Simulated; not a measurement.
**bcc Nb (1 1 0) on B4C (1 0 0) (film strained to the substrate, started from cuts of the bulks and a machine-learned relaxation; slabs B98C27 and Nb36, which can lie off the formulas; boron carbide is idealised)**

A periodic stack without vacuum, bcc Nb (1 1 0) on B4C (1 0 0) (film strained to the substrate, started from cuts of the bulks and a machine-learned relaxation; slabs B98C27 and Nb36, which can lie off the formulas; boron carbide is idealised): substrate slab B98C27, film Nb36, surface cells [[1, 0], [-1, 1]] and [[3, 1], [0, 3]], film strained by -5.2 and +3.3 %, outermost planes BC/BC and Nb/Nb as cut, which need not be the usual terminations and can put a slab off its formula.

The start was prepared with a machine-learned potential, and the result is one local minimum, with the in-plane cell held and forces under 0.04 eV/Å; the film can end far from its bulk form. Here the slabs interpenetrate, which makes both heights below negative: at the second interface one boron atom sits inside the niobium film, so that height is not a spacing between flat faces.

All values below come from PBE (plane waves to 420 eV, PAW). No spin–orbit coupling; the runs are not spin-polarised; PBE gaps are too small against experiment. Its k-point mesh 5×2×1, Fermi–Dirac width 0.05 eV.

```
Item                                                                                         Value
-------------------------------------------------------------------------------  -----------------
interface area                                                                             68.3 Å²
period                                                                                     22.85 Å
heights between the nearest atoms of the two slabs at the two interfaces         -0.05 and -1.76 Å
B–Nb contacts across the interfaces within 1.22 times the sum of covalent radii    70, mean 2.60 Å
C–Nb contacts across the interfaces within 1.22 times the sum of covalent radii    26, mean 2.32 Å
```

```
CELL_PARAMETERS angstrom
      5.64165     0.00070    -0.10280
     -5.63929    12.10753     0.40626
     -2.78644     6.64700    23.07839
ATOMIC_POSITIONS crystal
  B  0.28678 0.22866 0.17067
  B  0.51943 0.99243 0.09815
  B  0.54577 0.29152 0.06444
  B  0.02813 0.28633 0.06522
  B  0.23944 0.73968 0.08188
  B  0.85436 0.54454 0.05243
  B  0.16104 0.53709 0.05158
  C  0.75902 0.28070 0.03246
  C  0.58463 0.06279 0.03087
  C  0.63032 0.18487 0.00713
  B  0.10255 0.59373 0.10158
  B  0.33958 0.36270 0.02748
  B  0.08506 0.30121 0.13525
  B  0.58983 0.30297 0.13566
  B  0.37104 0.83636 0.12473
  B  0.75907 0.04859 0.14932
  B  0.44036 0.05004 0.14802
  C  0.08536 0.52830 0.17301
  C  0.86704 0.31052 0.16994
  C  0.97696 0.41940 0.17247
  B  0.16887 0.02149 0.94493
  B  0.67597 0.62505 0.16396
  B  0.71603 0.91670 0.13735
  B  0.91039 0.67068 0.06674
  B  0.20557 0.91782 0.13593
  B  0.41063 0.67407 0.06096
  B  0.20369 0.20821 0.05336
  B  0.42408 0.38439 0.14565
  B  0.03957 0.16656 0.12252
  B  0.57769 0.42353 0.07611
  B  0.36637 0.16889 0.12299
  B  0.25754 0.42137 0.07674
  C  0.93429 0.90765 0.10707
  C  0.70090 0.70011 0.09092
  C  0.82267 0.83346 0.07133
  B  0.78502 0.10571 0.38378
  B  0.00272 0.86392 0.31378
  B  0.03568 0.16631 0.27661
  B  0.25979 0.92803 0.20707
  B  0.53263 0.16620 0.27674
  B  0.75819 0.92702 0.20815
  B  0.53364 0.46516 0.19314
  B  0.75908 0.63539 0.28642
  B  0.37002 0.42166 0.26268
  B  0.92135 0.67701 0.21617
  B  0.69169 0.42160 0.26273
  B  0.60016 0.67657 0.21665
  C  0.25436 0.15648 0.24123
  C  0.03735 0.93554 0.24280
  C  0.14540 0.04561 0.24222
  B  0.61722 0.48041 0.31114
  B  0.83572 0.23869 0.24065
  B  0.86812 0.54517 0.20389
  B  0.58570 0.17832 0.34761
  B  0.37233 0.54539 0.20391
  B  0.08799 0.17823 0.34749
  B  0.86117 0.70890 0.33853
  B  0.59505 0.00846 0.21768
  B  0.20617 0.79546 0.19347
  B  0.24901 0.92268 0.36251
  B  0.52976 0.79475 0.19409
  B  0.92752 0.92257 0.36231
  C  0.58597 0.40908 0.38198
  C  0.36689 0.18826 0.38283
  C  0.47630 0.29902 0.38213
  B  0.45331 0.85268 0.24308
  B  0.17272 0.49330 0.38207
  B  0.19923 0.79072 0.34956
  B  0.42086 0.55391 0.27553
  B  0.69871 0.79021 0.34955
  B  0.92128 0.55390 0.27553
  B  0.69692 0.08409 0.26739
  B  0.92509 0.26089 0.35657
  B  0.53307 0.04404 0.33651
  B  0.08716 0.30023 0.28793
  B  0.85846 0.04411 0.33636
  B  0.76178 0.30027 0.28801
  C  0.41976 0.78150 0.31441
  C  0.20208 0.56410 0.31055
  C  0.31087 0.67282 0.31239
  B  0.28181 0.98613 0.59694
  B  0.50201 0.74806 0.52374
  B  0.53598 0.04173 0.48951
  B  0.74907 0.79865 0.42123
  B  0.03180 0.04344 0.48902
  B  0.24421 0.79852 0.42132
  B  0.03067 0.33790 0.40546
  B  0.25122 0.50739 0.50124
  B  0.86662 0.29605 0.47213
  B  0.41892 0.54816 0.43315
  B  0.18269 0.29451 0.47471
  B  0.09299 0.55007 0.43130
  C  0.75467 0.03275 0.45452
  C  0.52897 0.81418 0.45229
  C  0.64108 0.92327 0.45253
  B  0.09930 0.35305 0.52242
  B  0.33418 0.11461 0.45313
  B  0.36651 0.41725 0.41801
  B  0.08104 0.05980 0.56039
  B  0.86601 0.41928 0.41589
  B  0.59699 0.05793 0.56080
  B  0.38055 0.59651 0.54966
  B  0.08330 0.87838 0.43248
  B  0.69903 0.66700 0.40881
  B  0.75738 0.80256 0.57094
  B  0.01987 0.66771 0.40836
  B  0.44716 0.80735 0.57270
  C  0.98156 0.28773 0.58683
  C  0.87276 0.07012 0.59449
  C  0.99924 0.17667 0.61439
  B  0.93835 0.71737 0.46135
  B  0.67840 0.28667 0.57241
  B  0.70830 0.68070 0.55400
  B  0.90719 0.42696 0.48690
  B  0.19957 0.66830 0.56389
  B  0.41971 0.42183 0.49167
  B  0.19492 0.96001 0.47984
  B  0.43815 0.14652 0.56669
  B  0.04140 0.92446 0.54974
  B  0.58828 0.17700 0.49940
  B  0.36135 0.92438 0.54890
  B  0.25647 0.17661 0.49936
  C  0.90864 0.63830 0.53465
  C  0.68046 0.41370 0.52820
  C  0.80633 0.50260 0.56012
  Nb 0.47568 0.65261 0.64955
  Nb 0.53736 0.97009 0.67539
  Nb 0.42477 0.34432 0.61199
  Nb 0.84205 0.87318 0.65434
  Nb 0.74965 0.19924 0.66799
  Nb 0.78214 0.54801 0.63733
  Nb 0.15406 0.76895 0.64517
  Nb 0.18330 0.08372 0.67675
  Nb 0.09876 0.44716 0.62733
  Nb 0.40871 0.41849 0.74015
  Nb 0.46462 0.73130 0.76138
  Nb 0.49469 0.05224 0.78346
  Nb 0.79041 0.62971 0.75454
  Nb 0.82589 0.94515 0.77783
  Nb 0.72347 0.31704 0.73189
  Nb 0.10141 0.52473 0.74856
  Nb 0.13906 0.83529 0.76878
  Nb 0.10225 0.19047 0.75040
  Nb 0.37843 0.17236 0.84085
  Nb 0.41977 0.49244 0.85959
  Nb 0.46488 0.80761 0.87714
  Nb 0.72905 0.38987 0.84976
  Nb 0.77859 0.70100 0.87213
  Nb 0.82109 0.02604 0.88504
  Nb 0.02178 0.27868 0.83778
  Nb 0.11254 0.59715 0.86787
  Nb 0.15586 0.91873 0.88174
  Nb 0.39531 0.90287 0.00651
  Nb 0.31249 0.22794 0.94464
  Nb 0.44446 0.57075 0.98124
  Nb 0.64645 0.12891 0.93600
  Nb 0.76126 0.46295 0.97345
  Nb 0.79712 0.81822 0.98491
  Nb 0.95937 0.02675 0.02185
  Nb 0.02160 0.34330 0.95600
  Nb 0.11324 0.69273 0.97593
```
